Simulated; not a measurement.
## Response to strain in Li2S

Base system: Li$_{2}$S in the anti-fluorite structure (space group Fm-3m, No. 225; a = 5.706 Å). Axes: x, y, z lie along the cube axes.

Strains are applied to the cell and any free atomic positions relax; under biaxial strain the out-of-plane vector relaxes too.

Level of theory: Kohn–Sham DFT with the PBE functional, run with PAW and 420 eV plane waves, spin-orbit coupling left out.

Notes on the quantities. energy relative to the base: free energy F.

| biaxial strain, plane normal [001], relaxed out of plane (%) | energy relative to the base (meV/atom) |
|---|---|
| 0 | 0.0 |
| 0.5 | 0.2 |
| 1 | 0.9 |
| 1.5 | 2.0 |
| 2 | ? |
| 2.5 | 5.5 |
| 3 | 7.9 |

Question: Fit ΔE = Aε² + Bε³ (ε in %) to the rows shown and predict the withheld row.

Answer: Least squares on the printed values gives A = 0.897 and B = -0.0066 meV/atom (largest residual 0.0 meV/atom); this predicts 3.5 meV/atom, and the run gives 3.5 meV/atom, in agreement.

No phonon test of stability was made.
